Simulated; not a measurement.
A structure of Mg0.875Cd0.125O (rock salt type, (001) cell of 16 atoms) strained to MgO (held in plane at the lattice of MgO; the alloy is one fixed pattern in a 16-atom cell, repeated, and so ordered) off equilibrium:

```
CELL_PARAMETERS angstrom
      6.01552     0.00000     0.00000
      0.00000     6.01552     0.00000
      0.00000     0.00000     4.36633
ATOMIC_POSITIONS crystal
  Mg 0.00000 0.00000 0.00000
  Cd 0.00000 0.50000 0.00000
  Mg 0.50000 0.00000 0.00000
  Mg 0.50000 0.50000 0.00000
  O  0.25000 0.25000 0.00000
  O  0.25000 0.75000 0.00000
  O  0.75000 0.25000 0.00000
  O  0.75000 0.75000 0.00000
  Mg 0.25000 0.25000 0.50000
  Mg 0.25000 0.75000 0.50000
  Mg 0.75000 0.25000 0.50000
  Mg 0.75000 0.75000 0.50000
  O  0.00000 0.00000 0.50000
  O  0.00000 0.50000 0.50000
  O  0.50000 0.00000 0.50000
  O  0.50000 0.50000 0.50000
```

Computed with PBE (plane waves to 420 eV, PAW). Scalar-relativistic, without spin–orbit coupling. Its k-point mesh 5×5×7, Fermi–Dirac width 0.01 eV.

Question: What forces act on the atoms (eV/Å, in the order given), and what is the pressure?

Answer: 
```json
[
 {"atom": "Mg1", "Fx": "0.000", "Fy": "0.000", "Fz": "0.000"},
 {"atom": "Cd2", "Fx": "0.000", "Fy": "0.000", "Fz": "0.000"},
 {"atom": "Mg3", "Fx": "0.000", "Fy": "0.000", "Fz": "0.000"},
 {"atom": "Mg4", "Fx": "0.000", "Fy": "0.000", "Fz": "0.000"},
 {"atom": "O5", "Fx": "1.663", "Fy": "-1.663", "Fz": "0.000"},
 {"atom": "O6", "Fx": "1.663", "Fy": "1.663", "Fz": "0.000"},
 {"atom": "O7", "Fx": "-1.663", "Fy": "-1.663", "Fz": "0.000"},
 {"atom": "O8", "Fx": "-1.663", "Fy": "1.663", "Fz": "0.000"},
 {"atom": "Mg9", "Fx": "0.066", "Fy": "-0.066", "Fz": "0.000"},
 {"atom": "Mg10", "Fx": "0.066", "Fy": "0.066", "Fz": "0.000"},
 {"atom": "Mg11", "Fx": "-0.066", "Fy": "-0.066", "Fz": "0.000"},
 {"atom": "Mg12", "Fx": "-0.066", "Fy": "0.066", "Fz": "0.000"},
 {"atom": "O13", "Fx": "0.000", "Fy": "0.000", "Fz": "0.000"},
 {"atom": "O14", "Fx": "0.000", "Fy": "0.000", "Fz": "0.000"},
 {"atom": "O15", "Fx": "0.000", "Fy": "0.000", "Fz": "0.000"},
 {"atom": "O16", "Fx": "0.000", "Fy": "0.000", "Fz": "0.000"}
]
```

Pressure: 7.35 GPa.
